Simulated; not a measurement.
Starting structure for O3 on the 1x1 (101) (indexed on the two-atom tetragonal cell) surface of TiAl (cut with top plane Al + Ti), one in a 2x1 cell, started at the site 'top Ti'.

```
CELL_PARAMETERS angstrom
      5.65099     0.00000     0.00000
      0.00000     4.95231     0.00000
      0.00000     0.00000    26.00000
ATOMIC_POSITIONS crystal
  Al 0.00000 0.66085 0.36361
  Al 0.50000 0.66085 0.36361
  Ti 0.25000 0.16285 0.36891
  Ti 0.75000 0.16285 0.36891
  Al 0.00000 0.34787 0.45491
  Al 0.50000 0.34787 0.45491
  Ti 0.25000 0.84801 0.45596
  Ti 0.75000 0.84801 0.45596
  Al 0.00000 0.02454 0.54509
  Al 0.50000 0.02454 0.54509
  Ti 0.25000 0.52440 0.54404
  Ti 0.75000 0.52440 0.54404
  Al 0.00000 0.71156 0.63639
  Al 0.50000 0.71156 0.63639
  Ti 0.25000 0.20957 0.63109
  Ti 0.75000 0.20957 0.63109
  O  0.25000 0.29781 0.75562
  O  0.44312 0.16545 0.75562
  O  0.05688 0.16545 0.75562
```

The numbers are results of PBE with D3(BJ) dispersion (plane waves to 420 eV, PAW), not measurements.

Slab: 19 atoms, 7.1 Å thick at the start under the adsorbate (thin: gaps and levels are the slab's own); k 5x6x1, smearing 0.1 eV, dipole-corrected; 8 atoms held, the rest relaxed; start symmetry kept, larger cells not searched; no spin, no spin-orbit, no U. Held atoms (counted from 1): 1, 2, 3, 4, 5, 6, 7, 8.

### Question
Which atoms move most when this structure relaxes, how far, and what energy is gained?

### Answer
the energy falls by 14.45 eV; the adsorbate came apart. At the end its three O atoms together have 4 bonds to Al and 5 to Ti (bonds counted, not distinct metal atoms). In D3-corrected PBE it is, or lies within 0.03 eV of, the lowest of the starts that converged. Moves over a fifth of the largest (Å, atoms counted from 1):

| atom | Δx | Δy | Δz |
|---|---|---|---|
| O17 | 0.00 | -2.27 | -2.29 |
| O18 | 0.39 | 1.05 | -2.20 |
| O19 | -0.39 | 1.05 | -2.20 |

Path of the relaxation:

```
step  E − E_final (eV)  largest force component (eV/Å)
----  ----------------  ------------------------------
1               14.448                           1.814
7               11.097                           2.348
13               8.814                           1.073
19               3.455                           1.908
25               1.278                           0.400
31               1.154                           0.123
37               0.148                           0.642
43               0.000                           0.019
```
